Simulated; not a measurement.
Si on the 1x1 (110) surface of bcc W, one in a 2x2 cell, energies for each (28.7 Å²). Energies are against bulk silicon, per atom (not a free atom), without zero-point or thermal terms; each row is named by its start.

Calculation: PBE (plane waves to 420 eV, PAW).

Slab: 17 atoms, 6.6 Å thick at the start under the adsorbate (thin: gaps and levels are the slab's own); k 6x6x1, smearing 0.1 eV, dipole-corrected; 8 atoms held, the rest relaxed; each run with such symmetry as its start has; spin where the adsorbate may keep a moment, no spin-orbit, no U, no dispersion correction.

A negative adsorption energy means that the adsorbate is more stable on the surface than in its reference. Starts that drift may end in the same place. Heights count from the host atoms within 0.3 Å of the top one.

```json
[
 {"starting site": "top W", "E_ads (eV)": "0.61", "height (Å)": "2.36", "nearest host atom (Å)": "W 2.37", "bonded to": "W", "Δ work function (eV)": "0.13", "lateral drift (Å)": "0.0", "moment (μB)": "0.0"},
 {"starting site": "hollow W-W-W", "E_ads (eV)": "-1.06", "height (Å)": "1.77", "nearest host atom (Å)": "W 2.45", "bonded to": "4 W", "Δ work function (eV)": "0.17", "lateral drift (Å)": "0.6", "moment (μB)": "–"},
 {"starting site": "bridge W-W (span 2.8 Å)", "E_ads (eV)": "(withheld)", "height (Å)": "(withheld)", "nearest host atom (Å)": "W 2.45", "bonded to": "2 W", "Δ work function (eV)": "(withheld)", "lateral drift (Å)": "0.0", "moment (μB)": "–"},
 {"starting site": "bridge W-W (span 3.2 Å)", "E_ads (eV)": "-1.06", "height (Å)": "1.77", "nearest host atom (Å)": "W 2.45", "bonded to": "4 W", "Δ work function (eV)": "0.17", "lateral drift (Å)": "0.0", "moment (μB)": "–"}
]
```

Some entries are withheld; supply them.


- bridge W-W (span 2.8 Å), E_ads (eV): -0.27
- bridge W-W (span 2.8 Å), height (Å): 1.99
- bridge W-W (span 2.8 Å), Δ work function (eV): 0.14
